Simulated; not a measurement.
Start from ZrN in the rock salt structure (space group Fm-3m, No. 225; a = 4.552 Å).

One thing is altered: full substitution Zr → Nb; the structure is relaxed again.

Levels (PAW): PBEsol (420 eV, without spin-orbit coupling); r2SCAN (500 eV, without spin-orbit coupling).

The geometry is relaxed with PBEsol.

```
Property          Result
---------------  -------
PBEsol pressure  0.0 GPa
```

With r2SCAN at the same geometry, the pressure goes from zero to 7.2 GPa.

Single points use the geometry relaxed with PBEsol. Their cutoffs differ, which shifts pressures a little. Stability against distortions was not tested. All final runs are without spin polarisation. An odd electron count without spin: ZrN.
